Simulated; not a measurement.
We consider BeF₂ (P3₁21, No. 152), described by LDA (plane waves, PAW).

Settings: plane-wave cutoff 520 eV, 12×12×8 k mesh (along the axes of the cell as run), Fermi–Dirac smearing 0.01 eV, scalar-relativistic PAW data made under PBE.

Cell (measured lattice):

BeF2 is taken in the trigonal space group P3₁21 (No. 152), Pearson symbol hP9. Conventional cell: a = b = 4.739 Å, c = 5.188 Å, α = β = 90.00°, γ = 120.00°. Be on 3a sees 4 F at 1.542–1.547 Å (tetrahedral). F on 6c has 2 Be at 1.542–1.547 Å (bent). (Neighbours: up to the widest gap in distance over summed covalent radii, below 1.35, at either atom; cation-cation and far metal-metal contacts left out.)

Q: Predict the band gap and smallest direct gap on the k points sampled.

A: 
band gap: 8.16 eV (indirect)
smallest direct gap on the k points sampled: 8.32 eV

Note: cell and atoms aren't relaxed at this level (largest force component 0.05 eV/Å, pressure -2.6 GPa).

Static lattice: no zero-point or thermal effects.

Computing time: about 50 core-seconds (a rough figure).

The program is a first-principles code.
